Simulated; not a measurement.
```yaml
crystal:
  lattice:
    - [4.03887, 0.00000, 0.00000]
    - [0.00000, 4.03887, 0.00000]
    - [0.00000, 0.00000, 34.45255]
  atoms:
    - { symbol: Ca, position: [0.00000, 0.00000, 0.00018] }
    - { symbol: S, position: [0.50000, 0.50000, 0.99995] }
    - { symbol: Ca, position: [0.50000, 0.50000, 0.08307] }
    - { symbol: S, position: [0.00000, 0.00000, 0.08311] }
    - { symbol: Ca, position: [0.00000, 0.00000, 0.16597] }
    - { symbol: S, position: [0.50000, 0.50000, 0.16595] }
    - { symbol: Ca, position: [0.50000, 0.50000, 0.24885] }
    - { symbol: S, position: [0.00000, 0.00000, 0.24887] }
    - { symbol: Ca, position: [0.00000, 0.00000, 0.33175] }
    - { symbol: S, position: [0.50000, 0.50000, 0.33171] }
    - { symbol: Ca, position: [0.50000, 0.50000, 0.41463] }
    - { symbol: S, position: [0.00000, 0.00000, 0.41487] }
    - { symbol: Cd, position: [0.00000, 0.00000, 0.49699] }
    - { symbol: Se, position: [0.50000, 0.50000, 0.50019] }
    - { symbol: Cd, position: [0.50000, 0.50000, 0.58278] }
    - { symbol: Se, position: [0.00000, 0.00000, 0.58166] }
    - { symbol: Cd, position: [0.00000, 0.00000, 0.66516] }
    - { symbol: Se, position: [0.50000, 0.50000, 0.66581] }
    - { symbol: Cd, position: [0.50000, 0.50000, 0.74965] }
    - { symbol: Se, position: [0.00000, 0.00000, 0.74901] }
    - { symbol: Cd, position: [0.00000, 0.00000, 0.83204] }
    - { symbol: Se, position: [0.50000, 0.50000, 0.83316] }
    - { symbol: Cd, position: [0.50000, 0.50000, 0.91782] }
    - { symbol: Se, position: [0.00000, 0.00000, 0.91463] }
```

Levels used, each named beside its values: PBE (plane waves to 420 eV, PAW); HSE06 (plane waves to 420 eV, PAW); HSE06 with spin-orbit coupling (plane waves to 420 eV, PAW). Geometries and values that name no level are of the first. Values not marked SOC have no spin–orbit coupling; PBE gaps are too small against experiment. Its k-point mesh 8×8×1, Fermi–Dirac width 0.01 eV. HSE06 ran on meshes of its own (4×4×1, 5×5×4, 4×4×3); its edges and gaps are taken over the mesh and over extra points off it, mostly where PBE has its edges.

Q: This cell holds two materials in layers. Name them, and give its gap and band alignment.

A: A (001) superlattice of 6 layers of CaS and 6 of CdSe (both in the rock salt type), in-plane lattice that of CaS; the cell holds Ca6S6Cd6Se6 (CdSe held in this type, which need not be the stable form). Offsets are the edge of CdSe less that of CaS.
- strain of bulk CdSe held on this lattice, in plane and along the normal = -0.44 %, then +0.36 %
- PBE gap of the superlattice over the mesh and listed points off it = closed, bands overlapping by 0.1 eV
- HSE06 gap of the superlattice over the mesh and listed points off it = 0.66 eV
- HSE06+SOC gap of the superlattice over the mesh and listed points off it = 0.65 eV
- valence offset with the HSE06 line-up = +1.29 eV
- conduction offset with the HSE06 line-up = -1.83 eV
- valence offset (HSE06+SOC) = +1.26 eV
- conduction offset (HSE06+SOC) = -1.83 eV
- alignment (HSE06+SOC) = type I (straddling)
